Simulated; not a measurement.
For RuO2 (P4_2/mnm), PBEsol, DFPT electron-phonon coupling, linearised Boltzmann equation gives a transport coupling λ_tr = 0.731 and a Drude plasma energy ħω_p = 3.58 eV.

Estimate the resistivity at 300 K from the high-temperature formula ρ = 2π λ_tr k_B T / (ħ ε₀ ω_p²), and say how the full Boltzmann solution compares.

The scattering rate is 1/τ = 2π λ_tr k_B T/ħ = 1.80e14 s⁻¹ and ω_p = 5.44e15 s⁻¹, so ρ ≈ 68.9 μΩ·cm. The Boltzmann solution gives 39.8 μΩ·cm, 0.58 times the estimate; it lies lower because k_BT is not large against the phonon energies and the solution lets the distribution adjust.

A metal at this level (no band gap). Only scattering by harmonic phonons is included (no impurities, grain boundaries, electron-electron scattering or thermal expansion). Spin-orbit coupling is left out. The self-energy correction of the phonons between q points moved λ by 3 %. Halving the electron mesh (20x20x28) moves the resistivity by up to 7 % at 300 K, the coupling by up to 5 %. Smearing 0.20 eV; phonons on a 3x3x5 q mesh, which this run doesn't test.
